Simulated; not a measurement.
Base system: a 16-atom supercell of SrO in the rock salt structure (space group Fm-3m, No. 225; a = 5.195 Å) at its relaxed geometry.

Calculations: PBE (PAW; 420 eV plane waves; spin-orbit coupling left out).

Base values:

```
Item       Result
--------  -------
Pressure  0.0 GPa
```

The change: one Sr atom is replaced by O, atoms relaxed at fixed cell, starting from a slightly rattled geometry.

**Question.** What happens to the shift of the substituted atom off its lattice site, largest displacement of a host atom from its site in the perfect cell and pressure?

**Answer.** The shift of the substituted atom off its lattice site comes out as 0.95 Å; the largest displacement of a host atom from its site in the perfect cell comes out as 0.19 Å; the pressure goes from zero to 0.3 GPa.

Other magnetic orders, which the real material may have, were not ruled out. The cell is small, so the values are those of an ordered compound at a high defect concentration; dilute-limit values will differ. A case with no gap was solved on a k-mesh chosen for an insulator, which is coarse for it. The defect cell is spin-polarised and ends with 4.0 μB. The added O stays about 2.37 Å from its nearest O neighbours, with no O–O bond. This is the local minimum reached from near the lattice site; structures with a peroxide-like O–O bond, which may lie lower and would have other shifts, were not tried.
